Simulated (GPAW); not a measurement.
GPAW on SmMnSi (P4/nmm, 6 atoms in the cell)

A self-consistent loop that failed, and attempts to fix it. Method: DFT LDA (Perdew-Wang 92), plane waves, GPAW PAW datasets LDA (gpaw-data 1.0.1).

This input was run:

```python
from ase import Atoms
from ase.units import GPa
from gpaw import GPAW

atoms = Atoms(['Sm', 'Sm', 'Mn', 'Mn', 'Si', 'Si'],
              cell=[[3.971970, 0.000000, 0.000000],
                    [0.000000, 3.971970, 0.000000],
                    [0.000000, 0.000000, 7.332900]],
              scaled_positions=[[0.000000, 0.500000, 0.327300],
                                [0.500000, 0.000000, 0.672700],
                                [0.000000, 0.000000, 0.000000],
                                [0.500000, 0.500000, 0.000000],
                                [0.000000, 0.500000, 0.808640],
                                [0.500000, 0.000000, 0.191360]],
              pbc=True)

atoms.set_initial_magnetic_moments([5.0, 5.0, 4.0, 4.0, 0.0, 0.0])

calc = GPAW(spinpol=True,
            mode={'name': 'pw', 'ecut': 800},
            xc='LDA',
            kpts=(5, 5, 3),
            occupations={'name': 'methfessel-paxton', 'width': 0.136, 'order': 0},
            nbands=-10,
            symmetry={'symmorphic': False, 'tolerance': 0.0005},
            maxiter=100,
            txt='-')

atoms.calc = calc

energy = atoms.get_potential_energy()
print('Energy (eV):', round(energy, 6))
forces = atoms.get_forces()
print('Forces (eV/Ang):')
print(forces.round(5))
stress = atoms.get_stress()
print('Stress (GPa, Voigt):', (stress / GPa).round(4))
```

The program printed (abridged):

```
     iter     time        total  log10-change:  magmom
                         energy   eigst   dens
iter:   1 --:--:--   -88.832311                   +18.0490
iter:   2 --:--:--   -59.410795   +0.17  -0.99    +6.7494
iter:   3 --:--:--   -52.155587   -0.76  -1.08    +10.3503
iter:   4 --:--:--   -52.515528   -1.24  -1.44    +12.3054
iter:   5 --:--:--   -52.915785   -1.63  -1.51    +15.0835
   [... 6 lines left out ...]
iter:  12 --:--:--   -52.554332   -3.25  -2.08    +14.9278
iter:  13 --:--:--   -52.517887   -2.91  -2.08    +15.3642
iter:  14 --:--:--   -52.419532   -2.75  -2.16    +15.5152
iter:  15 --:--:--   -52.426744   -3.54  -2.12    +15.4270
iter:  16 --:--:--   -52.426778c  -3.47  -2.12    +15.4579
   [... lines left out ...]
iter:  99 --:--:--   -52.423865c  -6.86  -3.06    +15.1582
iter: 100 --:--:--   -52.423863c  -6.35  -3.10    +15.1585

Did not converge!

Here are some tips:

1) Make sure the geometry and spin-state is physically sound.
2) Use less aggressive density mixing.
3) Solve the eigenvalue problem more accurately at each scf-step.
4) Use a smoother distribution function for the occupation numbers.
5) Try adding more empty states.
6) Use enough k-points.
7) Don't let your structure optimization algorithm take too large steps.
8) Solve the Poisson equation more accurately.
9) Better initial guess for the wave functions.

See details here:

    https://gpaw.readthedocs.io/documentation/convergence.html
Traceback (most recent call last):
   [... frames left out ...]
gpaw.KohnShamConvergenceError: Did not converge!  See text output for help.
```

Question: Which changes of the SCF settings fix it?

Answer: Of the two changes tried, one brought convergence: mixer.method: default → sum.

```csv
change,ending,iterations,free energy with smearing term (eV/atom; the log's total energy is extrapolated to zero width),net moment (μB/atom)
mixer.beta: default → 0.3,not converged,100,–,–
mixer.method: default → sum,converged,40,-8.7595,2.55
```

The starting cell comes from a database of computed structures (which also holds hypothetical and non-ambient phases and stackings), without a prior relaxation at this level. Only parallel starting moments were run, so the converged energy and net moment belong to a ferromagnetic state, which need not be the ground state.
